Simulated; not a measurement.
A 84-atom cell of O on the N site + Al on the Si site in beta Si3N4, charge 0, off equilibrium (a step of a relaxation). The numbers are results of PBE, PAW (plane waves to 420 eV), not measurements. 2×2×2 shifted k-points, no spin polarisation. The relaxation began from host sites, with small random moves.

```
84
Lattice="7.664 0.000 0.000 0.000 13.274 0.000 0.000 0.000 8.780" Properties=species:S:1:pos:R:3 pbc="T T T"
Si     0.204     2.619     0.734
Al     1.399     5.512     0.738
Si     1.594     8.182     2.211
Si     2.221    11.730     0.732
Si     2.449     1.155     2.199
Si     3.613     3.923     2.191
Si     4.031     9.319     0.734
Si     5.213    12.104     0.732
Si     5.433     1.518     2.208
Si     5.992     5.103     0.733
Si     6.281     7.797     2.201
Si     7.439    10.585     2.195
O     -0.079     4.360     0.734
N     -0.015     8.866     2.193
N      1.028     2.203     2.194
N      1.375    11.293     2.196
N      1.366     6.483     2.275
N      2.403     0.203     0.734
N      2.430     8.627     0.732
N      2.828     4.377     0.734
N      3.840     2.193     2.212
N      3.826    11.056     0.734
N      4.858     8.817     2.192
N      5.229     4.626     2.202
N      5.254    13.063     2.195
N      6.271     6.814     0.732
N      6.273     1.976     0.732
N      6.631    11.095     0.732
Si     0.215     2.704     3.667
Si     1.407     5.498     3.662
Si     1.609     8.175     5.121
Si     2.221    11.734     3.660
Si     2.445     1.160     5.123
Si     3.622     3.942     5.119
Si     4.044     9.335     3.657
Si     5.220    12.110     3.661
Si     5.436     1.532     5.121
Si     6.069     5.106     3.663
Si     6.263     7.801     5.122
Si     7.447    10.572     5.122
N      0.011     4.428     3.636
N     -0.006     8.843     5.122
N      1.031     2.192     5.124
N      1.377    11.291     5.123
N      1.440     6.434     5.122
N      2.395     0.205     3.661
N      2.442     8.660     3.665
N      2.811     4.441     3.655
N      3.834     2.209     5.121
N      3.831    11.068     3.653
N      4.858     8.837     5.122
N      5.230     4.635     5.119
N      5.250    13.072     5.122
N      6.223     6.841     3.663
N      6.290     1.980     3.658
N      6.634    11.090     3.663
Si     0.215     2.703     6.581
Si     1.413     5.497     6.580
Si     1.594     8.175     8.033
Si     2.222    11.732     6.587
Si     2.447     1.153     8.049
Si     3.615     3.924     8.057
Si     4.043     9.334     6.587
Si     5.223    12.111     6.583
Si     5.431     1.520     8.036
Si     6.071     5.104     6.577
Si     6.279     7.798     8.044
Si     7.441    10.583     8.049
N      0.013     4.428     6.605
N     -0.013     8.863     8.049
N      1.025     2.200     8.054
N      1.374    11.295     8.050
N      1.383     6.474     7.973
N      2.399     0.204     6.587
N      2.439     8.662     6.579
N      2.816     4.438     6.586
N      3.836     2.194     8.034
N      3.833    11.067     6.589
N      4.852     8.812     8.054
N      5.232     4.621     8.041
N      5.254    13.064     8.050
N      6.220     6.839     6.582
N      6.286     1.984     6.585
N      6.633    11.087     6.582
```

### Question
Which atoms (counted from 1) feel the largest forces, and how much energy is released by the end of this relaxation?

### Answer

```tsv
atom	Fx	Fy	Fz	size (eV/Å)
O13	-0.18	-0.26	0.00	0.32
Al2	0.15	0.23	-0.07	0.28
```
Relaxation lowers the energy by 0.011 eV.
